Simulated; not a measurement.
Start of a relaxation of (Si,Ti)3N4 alloy cell Ti9N16Si3 (spinel nitride start), prepared with a machine-learned potential:

```xyz
28
Lattice="-0.0001 -4.1697 -4.1683 0.0002 -4.1754 4.1739 -8.3392 0.0000 -0.0003" Properties=species:S:1:pos:R:3 pbc="T T T"
Si    -3.2030    -3.1055     1.0414
Ti    -7.2744    -3.1370    -3.1281
Ti    -3.1372    -5.2504    -1.0373
Ti    -7.2515    -1.0169    -1.0366
Ti    -1.0022    -1.0594     1.0512
Ti    -5.2291    -5.2555     1.0244
Ti    -1.0094    -3.1275     3.1074
Si    -5.2294    -3.1373    -1.0097
Ti     0.0123    -4.1242     0.0093
Ti    -4.1692    -0.0470     0.0004
Si    -6.1832    -2.0659     2.0500
Ti    -2.1814    -2.0726    -2.0531
N     -7.2568    -1.0750     1.0569
N     -3.2006    -5.0239     1.0103
N     -1.0925    -5.2403    -1.0760
N     -5.2388    -1.2027    -1.0892
N     -5.1344    -3.0978     0.9751
N     -1.0228    -3.1696    -3.1662
N     -7.1007    -3.0831    -1.0885
N     -3.1118    -3.1005     2.9781
N     -7.2080    -3.1058     3.0874
N     -3.3466    -3.1601    -0.8746
N     -1.2558    -3.0988     1.0634
N     -5.2005    -3.0897    -2.9588
N     -5.2340    -5.1318    -1.0625
N     -0.9797    -1.0073    -1.0006
N     -7.2575    -5.2665     1.0956
N     -3.0808    -1.1985     1.0823
```

The numbers are results of PBE (plane waves to 420 eV, PAW), not measurements. No spin–orbit coupling; the runs are not spin-polarised. Its k-point mesh 4×4×3, Fermi–Dirac width 0.01 eV.

Held fixed: nothing of the cell; free forces relaxed under 0.03 eV/Å.

### Question
What does it relax into, and how much energy is released?

### Answer
The energy falls by 0.337 eV, and the end has space group P1.

```xyz
28
Lattice="0.0208 -4.2461 -4.1632 -0.0539 -4.2528 4.1698 -8.2761 -0.0329 0.0747" Properties=species:S:1:pos:R:3 pbc="T T T"
Si    -3.1578    -3.2588     1.0793
Ti    -7.1907    -3.2361    -2.8442
Ti    -3.2063    -5.2968    -1.1552
Ti    -7.1877    -0.9221    -0.9962
Ti    -1.0049    -1.0678     0.9616
Ti    -5.2042    -5.3793     0.9410
Ti    -1.0802    -3.0662     3.1336
Si    -5.1361    -2.9500    -0.8859
Ti    -0.0191    -4.2293     0.0315
Ti    -4.1501     0.0627     0.0369
Si    -6.2012    -2.2181     2.0540
Ti    -2.1327    -2.1215    -2.0326
N     -7.2523    -1.1347     1.0985
N     -3.2027    -5.1627     1.0397
N     -1.1105    -5.3714    -1.0572
N     -5.1933    -1.1584    -0.9862
N     -5.1110    -3.2110     0.9869
N     -0.9805    -3.2902    -3.1341
N     -7.0034    -3.2037    -0.9510
N     -3.0722    -3.1574     2.9656
N     -7.2316    -3.2723     3.0582
N     -3.3081    -3.2462    -0.8149
N     -1.2650    -3.1468     1.0779
N     -5.1428    -3.1293    -2.7899
N     -5.1877    -5.5622    -0.9730
N     -0.9592    -1.0489    -0.9941
N     -7.2387    -5.4796     1.1505
N     -3.1272    -1.1757     1.0732
```
